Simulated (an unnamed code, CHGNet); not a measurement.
For GaAsO4 (P3₁21, No. 152), the machine-learned potential CHGNet 0.3.0 (trained on PBE and PBE+U data) gives:

- lattice constant a: 5.061 Å
- lattice parameter c: 11.662 Å

Task: What does PBE0 in the unnamed code (plane waves, PAW) give for the same quantities?

Result: 
- lattice constant a: 5.084 Å (grows by 0.5 %)
- lattice parameter c: 11.492 Å (shrinks by 1.5 %)

Changes are worked out from the printed values.

Unless a cell is named, each level is at its own relaxed cell (CHGNet 0.3.0 14.37, PBE0 14.29 Å³/atom).

Caveats: the relaxation could not lower the start's symmetry, so the cell can be a saddle point above a distorted one (CHGNet 0.3.0, PBE0). The unnamed code's density-functional and Hartree–Fock values are scalar-relativistic unless marked +SOC, with PAW data made under PBE.

The unnamed code is a program for electronic structure.
